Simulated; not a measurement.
Consider the following.

```xyz
2
Lattice="0.0000 3.1886 3.1886 3.1886 0.0000 3.1886 3.1886 3.1886 0.0000" Properties=species:S:1:pos:R:3 pbc="T T T"
Sn     0.0000     0.0000     0.0000
Te     3.1886     3.1886     3.1886
```

No spin polarisation.

All numbers come from PBE (PAW; 420 eV plane waves; spin-orbit coupling left out). Settings: 13×13×13 k-points, 0.05 eV Fermi–Dirac smearing.

Problem. Predict the band gap, pressure and space group.

Solution. 
```json
{
 "band_gap": "about 0.01 eV (direct, at L)",
 "pressure": "0.6 GPa",
 "space_group": "Fm-3m (No. 225)"
}
```

With Te present, leaving out spin-orbit coupling can change the band edges. The cells carry an imposed strain or load. No phonon test of stability was made. All final runs are without spin polarisation. The cell was made from SnTe in the rock salt structure (space group Fm-3m, No. 225) by this change: isotropic strain −0.50 %. The zero or small gap of SnTe can change with the level of theory.
